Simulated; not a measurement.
Start from ZnO in the wurtzite structure (space group P6_3mc, No. 186).

```xyz
4
Lattice="3.2795 0.0000 0.0000 -1.6397 2.8401 0.0000 0.0000 0.0000 5.2937" Properties=species:S:1:pos:R:3 pbc="T T T"
Zn     0.0000     1.8934     0.0077
Zn     1.6397     0.9467     2.6546
O      0.0000     1.8934     2.0145
O      1.6397     0.9467     4.6613
```

Cartesian axes are those of the cell as printed.

The values are results of PBE (PAW; 420 eV plane waves; no SOC), not measurements.

Strains are applied to the cell, its other strains are held at zero, and any free atomic positions relax.

One change was made to it. Results:

```tsv
quantity	base	after
valence-band top at Γ (three highest levels, from the VBM)	0.00, 0.00, -0.08 eV	0.00, 0.00, -0.07 eV
energy relative to the base (free energy F)	0 meV/atom	+1.1 meV/atom
band gap	0.74 eV	0.78 eV
pressure (mean of the normal stresses, compression positive)	0.00 GPa	1.58 GPa
```

Question: What was done to the base?
A) uniaxial strain ε_zz = −1.20 %
B) uniaxial strain ε_zz = −2.40 %
C) uniaxial strain ε_zz = −0.60 %
D) uniaxial strain ε_zz = −1.80 %
E) uniaxial strain ε_zz = −3.00 %

Answer: A, uniaxial strain ε_zz = −1.20 %. The pressure and the energy tell the size of the strain. The valence-band splitting at Γ doesn't: it stays within about 0.01 eV of the base's in all five strained cells.

No phonon test of stability was made.
